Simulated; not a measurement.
Band offset of GaN/ZnO (10-10) on GaN by the potential line-up, from a (10-10) superlattice of 4 layers of GaN and 4 of ZnO (both in the wurtzite type), in-plane lattice that of GaN strained by +3 %; the cell holds Ga8N8Zn8O8. Offsets are the edge of ZnO less that of GaN.

Levels used, each named beside its values: PBE (plane waves to 420 eV, PAW); r2SCAN (plane waves to 500 eV, PAW); HSE06 (plane waves to 420 eV, PAW); HSE06 with spin-orbit coupling (plane waves to 420 eV, PAW). Geometries and values that name no level are of the first. Values not marked SOC have no spin–orbit coupling; PBE gaps are too small against experiment. Its k-point mesh 7×5×1, Fermi–Dirac width 0.01 eV. HSE06 ran on meshes of its own (5×3×1, 6×4×4, 5×3×3); its edges and gaps are taken over the mesh and over extra points off it, mostly where PBE has its edges.

```tsv
quantity (eV)	GaN	ZnO
valence edge over the bulk's mean potential (HSE06)	3.081	1.707
conduction edge over the same (HSE06)	5.481	4.030
```

In the superlattice the mean electrostatic potential energy in ZnO lies +0.453 eV against that in GaN (PBE).

Work out the offsets and the type of alignment.

Valence: 1.707 − (3.081) + (+0.453) = -0.92 eV. Conduction: 4.030 − (5.481) + (+0.453) = -1.00 eV. The junction is type II (staggered).
